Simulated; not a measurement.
The parent structure is C in the diamond structure (space group Fd-3m, No. 227; a = 3.572 Å). Axes: x, y, z lie along the cube axes.

The values are results of Kohn–Sham DFT with the PBE functional, run with PAW and 420 eV plane waves, without spin-orbit coupling, not measurements.

Strains are applied to the cell and any free atomic positions relax.

One change was made to it. Results:

The energy grows by 16 meV/atom; the band gap shrinks by 0.24 eV to 3.89 eV; the pressure (mean of the normal stresses, compression positive) goes from zero to 0.76 GPa.

Problem. What was done to the base?
(A) tensor shear ε_xy = +0.29 %
(B) tensor shear ε_xy = +1.71 %
(C) tensor shear ε_xy = +1.43 %
(D) tensor shear ε_xy = +2.00 %

Solution. D, tensor shear ε_xy = +2.00 %. For comparison, the band gap in the other runs: tensor shear ε_xy = +1.43 % gives 3.99 eV; tensor shear ε_xy = +1.71 % gives 3.95 eV; tensor shear ε_xy = +0.29 % gives 4.12 eV.

Semilocal Kohn–Sham gaps tend to fall short of experiment. Stability against distortions was not tested.
